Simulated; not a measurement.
## Ga_Si in 3C silicon carbide

Method: PBE, PAW (plane waves to 420 eV). A 2×2×2 supercell of 64 sites was used; the energies come from a 2×2×2 shifted sampling of its zone. Site at the start: the Si site. Energies of charged states are corrected for periodic images (point charge plus alignment at distant sites). Dielectric constants: PBE linear response of the host. Host gap at this level: 1.37 eV. A cell of this size leaves errors of a few tenths of an eV. The semilocal functional narrows the gap, so deep levels can fall outside it. Spin–orbit coupling is left out. Each state is the lowest found from its start.

| charge | moment (μB) | largest move off a lattice site (Å) | image correction with alignment (eV) |
|---|---|---|---|
| +1* | not spin-polarised | 0.13 | – |
| 0† | 1.0 | 0.13 | 0.00 |
| −1 | not spin-polarised | 0.11 | 0.13 |

* At this level the carrier isn't localised at the defect: at charge +1 holes occupy the valence band. Such a state is shallow or no state of the defect, and this cell gives it no level.

† Not settled in this cell, so no level is given: charge 0: carriers not clearly localised.
